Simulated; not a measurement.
Start from SnSe in the GeS type structure (space group Pnma, No. 62; a = 11.230 Å, b = 4.112 Å, c = 4.237 Å).

Perturbation: Ge takes the place of Sn on all its sites; the structure is relaxed again.

Levels (PAW): PBEsol-D3(BJ) (420 eV, scalar-relativistic without spin-orbit coupling); PBEsol+SOC (420 eV, noncollinear with spin-orbit coupling).

The geometry is relaxed with PBEsol-D3(BJ).

| Property | Value |
|---|---|
| PBEsol-D3(BJ) band gap | 0.11 eV |
| PBEsol-D3(BJ) width of the top valence band | 1.97 eV |
| PBEsol-D3(BJ) smallest direct gap | 0.61 eV |

With PBEsol+SOC at the same geometry, the band gap shrinks by 0.02 eV to 0.09 eV; the width of the top valence band hardly moves (1.98 eV against 1.97 eV without spin-orbit coupling); the smallest direct gap drops by 0.02 eV to 0.59 eV.

Single points use the geometry relaxed with PBEsol-D3(BJ). Differences between runs with and without spin-orbit coupling are approximate. Whether these cells are dynamically stable was not tested. A zero or small gap of GeSe and SnSe can be the functional's error rather than a property of the material.
